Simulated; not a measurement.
Defect: interstitial Cu in tetragonal SrTiO3, charge state +1. The step: several atoms move together, Cu the farthest; the atom moves 2.06 Å along (0.18, 0.18, 0.19) of the unit cell; the moving atom starts with neighbours 2 O at 1.90, O at 1.91 Å and ends with 2 O at 1.90, O at 1.94 Å. DFT values are from the program (plane-wave PAW, 420 eV unless said) in a cell of 160 host sites, spin-restricted, static, with no finite-size correction. The charge state is imposed; whether it is stable for some Fermi level was not computed. Sites that were not tried may lie lower. For the PBE band: the check of the saddle point's order was inconclusive.

```
Level                                                                    Forward barrier (eV)
-----------------------------------------------------------------------  --------------------
PBE, one k-point at (0.250, 0.250, 0.250), band relaxed                                  1.05
PBE, a 2×2×2 k-point mesh shifted by half a step, same geometries                        1.04
r2SCAN at 500 eV, one k-point at (0.250, 0.250, 0.250), same geometries            (withheld)
```

Problem. Complete the blanks.

Solution. 
- r2SCAN at 500 eV, one k-point at (0.250, 0.250, 0.250), same geometries, Forward barrier (eV): 1.13

At the Γ point alone and the same geometries, HSE06 less PBE is +0.073 eV for this barrier.

The program is an electronic-structure code.
